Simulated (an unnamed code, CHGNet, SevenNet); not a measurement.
**How the volume per atom of SnS2 (P6₃mc, No. 186; structure not from a measured cell) moves with the method**

No measured value is used here.

| level (code) | value (Å³/atom) |
|---|---|
| CHGNet 0.3.0 (CHGNet) | 25.57 |
| SevenNet-0 (SevenNet) | 29.66 |
| SevenNet-l3i5 (SevenNet) | 26.52 |
| LDA (unnamed code) | 21.74 |
| PBE (unnamed code) | 27.39 |
| PBEsol (unnamed code) | 23.41 |
| PBE-D3(BJ) (unnamed code) | 22.62 |
| PBE-D4 (unnamed code) | 22.60 |

CHGNet 0.3.0, SevenNet-0, SevenNet-l3i5, LDA, PBE, PBEsol, PBE-D3(BJ), PBE-D4: the relaxation could not lower the start's symmetry, so the cell can be a saddle point above a distorted one. The unnamed code's density-functional and Hartree–Fock values are scalar-relativistic unless marked +SOC, with PAW data made under PBE.

Machine-learned potentials (CHGNet 0.3.0, SevenNet-0, SevenNet-l3i5) are trained on DFT data, which may include these solids.

The unnamed code is a program for electronic structure.
